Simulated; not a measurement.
YF2 (model structure, layered, with the 2H-NbS2 stacking, Y above Y, P6₃/mmc, No. 194, 6 atoms in the cell) was calculated with LDA (plane waves, PAW).

Run with plane-wave cutoff 520 eV, 24×24×6 k mesh (along the axes of the cell as run), Fermi–Dirac smearing 0.05 eV, scalar-relativistic PAW data made under PBE.

Cell (relaxed at this level):

```
CELL_PARAMETERS angstrom
      3.34192     0.00000     0.00000
     -1.67096     2.89418     0.00000
      0.00000     0.00000     8.88370
ATOMIC_POSITIONS crystal
  Y  0.00000 0.00000 0.25000
  Y  0.00000 0.00000 0.75000
  F  0.33333 0.66667 0.39115
  F  0.66667 0.33333 0.60885
  F  0.66667 0.33333 0.89115
  F  0.33333 0.66667 0.10885
```

Problem. Estimate the bulk modulus B0 that the calculation returns.

Solution. 
- bulk modulus B0 = 29.9 GPa

The run, made without spin polarisation, finds no gap. Each Y keeps one d electron in a narrow, half-filled band, so a magnetic state, which was not tried, could lie lower and open a gap.

Note: the bulk modulus is −V dP/dV from two relaxed cells at ±2 % in volume; the relaxation could raise the start's symmetry but not lower it, so the cell can be a saddle point.

It cost roughly 6 core-minutes of CPU time.

A model structure was made by putting elements into a prototype or built by hand; it is no filed structure, need not be a known phase, and can be a saddle point held by its symmetry.
